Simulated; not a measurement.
## ZrCl₂ (R3m, No. 160): band gap by level of theory

No measured value is used here.

| level (code) | value (eV) | cell (Å³/atom) |
|---|---|---|
| LDA | 0.79 | 20.20 |
| r²SCAN+rVV10 | [?] | 21.42 |
| dielectric-dependent PBEsol hybrid | [?] | 22.45 |
| HSE06 | 1.43 | 22.45 |
| PBE0 | 2.09 | 22.45 |
| r²SCAN0 | 2.22 | 22.45 |

**Question.** Fill in the missing entries.

**Answer.** 
- r²SCAN+rVV10, value (eV): 1.01
- dielectric-dependent PBEsol hybrid, value (eV): 1.40

Computed values are for a static lattice. Levels without +SOC have no spin–orbit coupling; where heavier elements are present it shifts gaps, mostly down, and can invert bands.  Values are at the PBEsol cell; LDA at the level's own relaxed cell; r²SCAN+rVV10 at the level's own equilibrium cell. Cutoffs and k meshes differ between the levels. The program's density-functional and Hartree–Fock values are scalar-relativistic unless marked +SOC, with PAW data made under PBE.
